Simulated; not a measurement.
# SiC: response to strain

Take SiC in the zinc blende structure (space group F-43m, No. 216) as the base.

```yaml
crystal:
  lattice:
    - [0.00000, 2.17843, 2.17843]
    - [2.17843, 0.00000, 2.17843]
    - [2.17843, 2.17843, 0.00000]
  atoms:
    - { symbol: Si, position: [0.00000, 0.00000, 0.00000] }
    - { symbol: C, position: [0.25000, 0.25000, 0.25000] }
```

Cartesian axes are those of the cell as printed.

Strains are applied to the cell and any free atomic positions relax.

Method: PBEsol, PAW, cutoff 420 eV, spin-orbit coupling left out.

Notes on the quantities. pressure: mean of the normal stresses, compression positive; energy relative to the base: free energy F.

```json
[
 {"variant": "base", "band gap": "1.24 eV", "pressure": "-0.01 GPa", "energy relative to the base": "0 meV/atom", "smallest direct gap": "4.45 eV", "volume per atom": "10.34 Å³"},
 {"variant": "tensor shear ε_xy = +0.29 %", "band gap": "1.21 eV", "pressure": "0.00 GPa", "energy relative to the base": "+0.3 meV/atom", "smallest direct gap": "4.40 eV", "volume per atom": "10.34 Å³"},
 {"variant": "tensor shear ε_xy = +1.14 %", "band gap": "1.10 eV", "pressure": "0.06 GPa", "energy relative to the base": "+4.1 meV/atom", "smallest direct gap": "4.22 eV", "volume per atom": "10.34 Å³"},
 {"variant": "tensor shear ε_xy = +0.86 %", "band gap": "1.14 eV", "pressure": "0.03 GPa", "energy relative to the base": "+2.3 meV/atom", "smallest direct gap": "4.28 eV", "volume per atom": "10.34 Å³"},
 {"variant": "tensor shear ε_xy = +1.43 %", "band gap": "1.05 eV", "pressure": "0.10 GPa", "energy relative to the base": "+6.4 meV/atom", "smallest direct gap": "4.15 eV", "volume per atom": "10.34 Å³"},
 {"variant": "tensor shear ε_xy = +1.71 %", "band gap": "1.01 eV", "pressure": "0.15 GPa", "energy relative to the base": "+9.2 meV/atom", "smallest direct gap": "4.08 eV", "volume per atom": "10.33 Å³"},
 {"variant": "tensor shear ε_xy = +0.57 %", "band gap": "1.18 eV", "pressure": "0.01 GPa", "energy relative to the base": "+1.0 meV/atom", "smallest direct gap": "4.34 eV", "volume per atom": "10.34 Å³"},
 {"variant": "tensor shear ε_xy = +2.00 %", "band gap": "0.95 eV", "pressure": "0.21 GPa", "energy relative to the base": "+13 meV/atom", "smallest direct gap": "4.01 eV", "volume per atom": "10.33 Å³"}
]
```

Semilocal Kohn–Sham gaps tend to fall short of experiment. No phonon test of stability was made.
